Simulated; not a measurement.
**Effect of isotropic strain +4.78 % on PbI2**

The reference is PbI2 in the CdI2 type structure (space group P-3m1, No. 164; a = 4.560 Å, c = 7.056 Å).

Now apply this change: every lattice vector is stretched by 4.78 %, atoms relaxed at fixed cell.

Method: r2SCAN+rVV10/PAW, no spin-orbit coupling, earlier PAW set. k-mesh 8×8×5 (Γ-centred); smearing 0.05 eV (Fermi–Dirac).

```tsv
quantity	base	changed	shift
space group	P-3m1 (No. 164)	P-3m1 (No. 164)	–
shortest interatomic distance	3.236 Å	3.285 Å	+0.049 Å
energy relative to the base (free energy F)	0 meV/atom	+29 meV/atom	+29 meV/atom
pressure (mean of the normal stresses, compression positive)	0.00 GPa	-1.22 GPa	-1.22 GPa
band gap	2.59 eV	2.57 eV	-0.014 eV
gap character	direct at A	indirect, H → A	–
smallest direct gap	2.59 eV	2.78 eV	+0.19 eV
width of the top valence band	0.92 eV	0.56 eV	-0.36 eV
electron mass	1.3 mₑ along k, 0.24 mₑ across (at A)	2.5 mₑ along k, 0.28 mₑ across (at A)	–
hole mass	0.61 mₑ along k, 1.1 mₑ across (at A)	1.1 mₑ along c, 1.00 mₑ across (at H)	–
largest internal atomic displacement	–	0.188 Å	–
```

Final structure:

```yaml
crystal:
  lattice:
    - [4.77831, 0.00000, 0.00000]
    - [-2.38916, 4.13814, 0.00000]
    - [0.00000, 0.00000, 7.39297]
  atoms:
    - { symbol: Pb, position: [0.00000, 0.00000, 0.00000] }
    - { symbol: I, position: [0.33333, 0.66667, 0.24117] }
    - { symbol: I, position: [0.66667, 0.33333, 0.75883] }
```

Spin-orbit coupling, missing from the scalar runs, can matter with I and Pb. Masses are band curvatures over ±0.01 Å⁻¹ around the edge. Along k means along the line from Γ to the band edge. Stability against distortions was not tested.
